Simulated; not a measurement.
Starting geometry of a relaxation of a model of amorphous Si28C16N27 on bcc Mo (110), as a machine-learned potential (CHGNet) left it. It is a model cell: composition and starting density were chosen by hand.

```
CELL_PARAMETERS angstrom
      9.48245     0.00000     0.00000
      0.00000     8.94014     0.00000
      0.00000     0.00000    20.24270
ATOMIC_POSITIONS crystal
  Mo 0.15448 0.00609 0.01711
  Mo 0.00339 0.25922 0.02423
  Mo 0.15726 0.50675 0.01454
  Mo 0.98916 0.76280 0.01270
  Mo 0.48932 0.01192 0.99533
  Mo 0.33460 0.24757 0.01413
  Mo 0.48119 0.49996 0.00701
  Mo 0.33639 0.75554 0.01409
  Mo 0.81870 0.01506 0.01974
  Mo 0.67051 0.26017 0.01451
  Mo 0.82432 0.51249 0.00982
  Mo 0.65476 0.76228 0.00791
  Mo 0.99416 0.00289 0.12674
  Mo 0.16798 0.25836 0.13104
  Mo 0.99108 0.51171 0.12592
  Mo 0.16298 0.75304 0.12721
  Mo 0.33275 0.00290 0.12429
  Mo 0.49627 0.25322 0.12638
  Mo 0.32610 0.50657 0.12492
  Mo 0.49421 0.75694 0.12630
  Mo 0.64982 0.00415 0.12464
  Mo 0.82567 0.25991 0.12791
  Mo 0.65700 0.51023 0.12180
  Mo 0.82282 0.75740 0.12566
  Mo 0.17005 0.99941 0.24006
  Mo 0.99337 0.25371 0.23213
  Mo 0.14199 0.51600 0.25123
  Mo 0.99733 0.76356 0.23240
  Mo 0.48839 0.00510 0.24846
  Mo 0.33221 0.26051 0.23355
  Mo 0.49123 0.50455 0.23448
  Mo 0.32552 0.74708 0.23768
  Mo 0.82337 0.01113 0.23415
  Mo 0.66170 0.25512 0.23965
  Mo 0.82358 0.49876 0.23164
  Mo 0.66182 0.75662 0.24381
  Mo 0.98451 0.00207 0.34057
  Mo 0.16290 0.25659 0.33252
  Mo 0.08111 0.47199 0.41646
  Mo 0.15572 0.75732 0.35717
  Mo 0.27211 0.02178 0.39083
  Mo 0.49811 0.23377 0.35378
  Mo 0.34080 0.49992 0.35063
  Mo 0.46473 0.78025 0.35538
  Mo 0.70129 0.98132 0.35288
  Mo 0.84367 0.29391 0.35305
  Mo 0.64369 0.52153 0.34595
  Mo 0.87907 0.67287 0.34341
  Si 0.90120 0.68277 0.81221
  Si 0.84660 0.57051 0.68288
  Si 0.51213 0.04344 0.82853
  Si 0.03480 0.18418 0.43622
  Si 0.64909 0.58581 0.59780
  Si 0.84252 0.94408 0.72311
  Si 0.65650 0.12933 0.70181
  Si 0.16684 0.60973 0.73596
  Si 0.14074 0.72916 0.48349
  Si 0.50609 0.20247 0.55804
  Si 0.11151 0.64542 0.89179
  Si 0.45266 0.35416 0.88872
  Si 0.70607 0.16646 0.45442
  Si 0.79198 0.89933 0.89844
  Si 0.41517 0.76858 0.66115
  Si 0.62025 0.52502 0.79104
  Si 0.08906 0.77644 0.64385
  Si 0.96856 0.07864 0.92245
  Si 0.30515 0.29958 0.44369
  Si 0.96116 0.40587 0.91462
  Si 0.83729 0.54484 0.45876
  Si 0.32321 0.28277 0.75668
  Si 0.28192 0.95621 0.91227
  Si 0.45581 0.49122 0.70395
  Si 0.54185 0.47065 0.47170
  Si 0.00039 0.98931 0.57899
  Si 0.49339 0.71901 0.91190
  Si 0.79826 0.27417 0.59740
  C  0.65304 0.34443 0.41327
  C  0.16806 0.79839 0.94930
  C  0.14056 0.08032 0.87205
  C  0.15872 0.44086 0.90953
  C  0.29363 0.40880 0.93835
  C  0.89837 0.60726 0.90081
  C  0.30277 0.66814 0.42847
  C  0.85193 0.24664 0.94939
  C  0.97835 0.69195 0.43482
  C  0.81805 0.70917 0.94446
  C  0.36341 0.02377 0.47816
  C  0.51378 0.21117 0.65027
  C  0.14125 0.11922 0.80912
  C  0.55829 0.86917 0.70358
  C  0.96244 0.38569 0.49495
  C  0.69936 0.84214 0.68035
  N  0.54371 0.99545 0.74423
  N  0.75414 0.44382 0.63505
  N  0.42084 0.29697 0.68340
  N  0.10204 0.81878 0.56154
  N  0.67007 0.57855 0.51368
  N  0.53280 0.53299 0.86748
  N  0.74523 0.71690 0.64477
  N  0.43125 0.22511 0.82176
  N  0.94383 0.33252 0.55215
  N  0.68450 0.18784 0.53906
  N  0.42767 0.35150 0.51433
  N  0.85794 0.08759 0.41930
  N  0.17399 0.17284 0.75477
  N  0.79525 0.56205 0.76635
  N  0.51506 0.23593 0.95051
  N  0.67880 0.75202 0.35424
  N  0.44015 0.62072 0.43537
  N  0.98831 0.93128 0.66432
  N  0.48583 0.00707 0.35713
  N  0.28979 0.47337 0.74593
  N  0.47827 0.59790 0.63235
  N  0.02521 0.60345 0.67585
  N  0.84885 0.86595 0.80542
  N  0.08691 0.67100 0.80593
  N  0.42526 0.03663 0.53108
  N  0.24570 0.75632 0.68907
  N  0.42994 0.88523 0.86233
```

Calculation: PBE, scalar-relativistic without spin-orbit coupling (plane waves to 420 eV, PAW). Sampling: a 2×2×1 Γ-centred mesh; Fermi-Dirac width 0.1 eV; no spin polarisation, though the count of electrons is odd. The cell may change along c alone.

Bonds are counted up to Mo-Mo 3.04 Å, Mo-Si 2.74 Å, Mo-C 2.35 Å, Mo-N 2.48 Å, Si-Si 2.60 Å, Si-C 2.19 Å, Si-N 2.10 Å, C-C 1.78 Å, C-N 1.68 Å, N-N 1.70 Å. Two cations that share two anions don't count as bonded, nor two that share one unless they lie closer than Mo-Mo 2.95 Å, Mo-Si 2.66 Å, Mo-C 2.29 Å, Si-Si 2.38 Å, Si-C 2.00 Å, C-C 1.63 Å.

What does the relaxation do?

The energy falls by 91 meV/atom in 23 steps, and the largest force component goes from 2.26 to 0.030 eV/Å. Self-consistency was reached. The volume changes by -1.4 %, to 1692.0 Å³ (the energy change holds a step of up to some meV/atom where a fresh plane-wave basis is taken at the new cell). Stress components of up to 2.0 GPa stay. Mean coordination at one set of cut-offs (Mo counts its N neighbours alone, so its bonds to C, Si and Mo are left out; crystal and film together): Mo 0.38 to 0.38, Si 4.11 to 4.21, C 3.62 to 3.62, N 3.19 to 3.19.

How do the atoms move (Å, apart from the cell's own change and a common shift)?


| atom | dx | dy | dz |
|---|---|---|---|
| Si64 | -0.20 | 1.05 | -0.40 |
| C91 | 0.33 | -0.39 | 0.94 |
| N101 | -0.02 | -0.45 | 0.79 |
| Mo39 | -0.16 | -0.38 | 0.78 |
| C83 | -0.48 | -0.60 | 0.36 |
| N107 | 0.19 | 0.83 | 0.02 |
| Si62 | -0.34 | 0.69 | -0.34 |
| N98 | -0.13 | 0.57 | -0.35 |
| Si55 | -0.03 | -0.52 | -0.34 |
| N95 | 0.54 | 0.22 | -0.03 |
| C88 | 0.52 | 0.17 | -0.13 |
| Si52 | -0.01 | -0.41 | 0.38 |
| C86 | 0.01 | -0.54 | 0.14 |
| N119 | -0.01 | 0.46 | 0.24 |
| N105 | 0.46 | -0.02 | -0.23 |
| Si60 | 0.08 | 0.47 | -0.17 |
| N106 | -0.07 | 0.47 | -0.09 |
| Mo5 | 0.05 | -0.25 | 0.41 |
| C90 | 0.06 | -0.27 | 0.39 |
| Si76 | -0.42 | 0.15 | 0.11 |
| C84 | 0.09 | 0.40 | -0.19 |
| C87 | -0.15 | -0.20 | 0.36 |
| Mo11 | 0.05 | -0.31 | 0.30 |
| N109 | -0.38 | -0.16 | 0.11 |
| N100 | 0.32 | 0.27 | -0.03 |
| Si71 | -0.15 | 0.38 | -0.09 |
| Si70 | 0.36 | 0.12 | -0.17 |
| N117 | -0.08 | -0.17 | 0.36 |
| Si68 | 0.13 | 0.38 | 0.07 |
| Mo48 | -0.18 | 0.32 | 0.16 |
| Mo41 | -0.09 | -0.20 | 0.33 |
| N113 | -0.01 | 0.27 | -0.30 |
| C79 | -0.18 | 0.09 | -0.34 |
| C82 | 0.18 | 0.34 | -0.07 |
| N115 | 0.08 | 0.37 | 0.03 |
| Si72 | 0.14 | 0.20 | -0.28 |
| N99 | 0.04 | 0.28 | -0.23 |
| C89 | 0.21 | 0.13 | -0.26 |
| Si66 | 0.01 | 0.33 | -0.16 |
| N111 | -0.28 | -0.16 | -0.16 |
| Mo9 | 0.11 | -0.28 | -0.18 |
| Si69 | -0.19 | -0.21 | -0.20 |
| Mo7 | 0.17 | -0.03 | 0.29 |
| Si49 | 0.04 | 0.32 | -0.02 |
| Si59 | 0.16 | 0.23 | -0.15 |
| C85 | 0.00 | -0.32 | 0.03 |
| Si53 | 0.03 | 0.26 | -0.18 |
| Si67 | -0.10 | -0.23 | 0.19 |
| Si75 | 0.04 | 0.31 | -0.05 |
| Si50 | -0.05 | 0.29 | -0.10 |
| Si51 | 0.24 | 0.20 | 0.03 |
| C81 | -0.05 | -0.08 | -0.30 |
| Si63 | 0.02 | 0.28 | -0.13 |
| C80 | 0.05 | 0.28 | -0.12 |
| Mo27 | 0.11 | -0.21 | -0.19 |
| Mo40 | -0.10 | -0.28 | -0.02 |
| N94 | -0.06 | 0.27 | -0.09 |
| Mo4 | 0.14 | -0.20 | -0.15 |
| N108 | -0.27 | -0.09 | -0.03 |
| Mo10 | 0.07 | -0.25 | -0.12 |
| Mo43 | -0.22 | -0.17 | 0.04 |
| C78 | 0.17 | 0.17 | -0.15 |
| Si57 | -0.10 | 0.24 | -0.09 |
| N112 | 0.14 | 0.10 | -0.22 |
| Mo44 | -0.24 | -0.12 | 0.04 |
| Si54 | 0.11 | 0.25 | -0.01 |
| Mo38 | -0.11 | -0.07 | 0.23 |
| Mo3 | 0.10 | -0.23 | 0.03 |
| Mo22 | 0.01 | -0.23 | 0.04 |
| Mo12 | 0.15 | -0.17 | -0.01 |
| Mo28 | -0.05 | -0.21 | 0.08 |
| Mo23 | 0.03 | -0.18 | 0.13 |
| Si74 | -0.18 | 0.04 | -0.12 |
| N97 | -0.02 | -0.14 | -0.17 |
| N103 | -0.03 | -0.21 | 0.01 |
| Mo30 | -0.09 | -0.18 | 0.06 |
| Mo42 | -0.14 | -0.16 | 0.01 |
| Mo31 | -0.04 | -0.18 | 0.08 |
| Mo2 | -0.01 | -0.20 | 0.04 |
| Mo6 | 0.02 | -0.09 | -0.18 |
| C92 | -0.02 | 0.19 | -0.07 |
| Mo45 | -0.15 | -0.12 | 0.04 |
| N116 | 0.02 | 0.14 | -0.13 |
| Mo33 | 0.00 | -0.18 | 0.08 |
| N96 | -0.14 | 0.10 | -0.09 |
| Si73 | -0.17 | -0.06 | -0.06 |
| Si61 | -0.13 | -0.04 | -0.13 |
| Mo15 | 0.04 | -0.17 | 0.06 |
| N118 | 0.02 | 0.08 | -0.15 |
| Mo35 | 0.02 | -0.07 | 0.15 |
| Mo26 | -0.01 | -0.12 | 0.12 |
| Mo46 | 0.13 | -0.05 | 0.09 |
| Mo13 | 0.02 | -0.17 | 0.01 |
| Si56 | 0.06 | 0.07 | -0.14 |
| Mo19 | 0.03 | -0.16 | 0.02 |
| Mo21 | 0.09 | -0.13 | -0.01 |
| Mo34 | -0.02 | -0.15 | 0.04 |
| Mo14 | 0.00 | -0.16 | -0.02 |
| Si58 | 0.04 | -0.15 | 0.01 |
| Mo24 | 0.04 | -0.15 | 0.02 |
| Mo47 | 0.01 | -0.11 | -0.11 |
| Mo1 | 0.07 | -0.12 | 0.07 |
| N110 | -0.01 | 0.14 | -0.06 |
| Mo8 | -0.02 | -0.14 | 0.05 |
| Mo20 | 0.02 | -0.12 | 0.08 |
| Mo17 | -0.02 | -0.14 | 0.05 |
| N114 | -0.02 | 0.14 | -0.05 |
| Mo18 | 0.00 | -0.15 | 0.02 |
| Mo16 | -0.03 | -0.14 | -0.02 |
| Mo32 | -0.03 | -0.13 | 0.05 |
| Mo36 | -0.07 | -0.09 | -0.08 |
| Mo25 | -0.06 | -0.12 | 0.02 |
| C77 | -0.12 | 0.00 | -0.04 |
| Mo37 | 0.04 | -0.10 | 0.07 |
| N102 | 0.04 | -0.03 | -0.11 |
| Mo29 | 0.01 | -0.09 | -0.07 |
| Si65 | -0.01 | 0.10 | -0.06 |
| N93 | 0.02 | 0.01 | 0.08 |
| N104 | -0.06 | -0.01 | -0.05 |
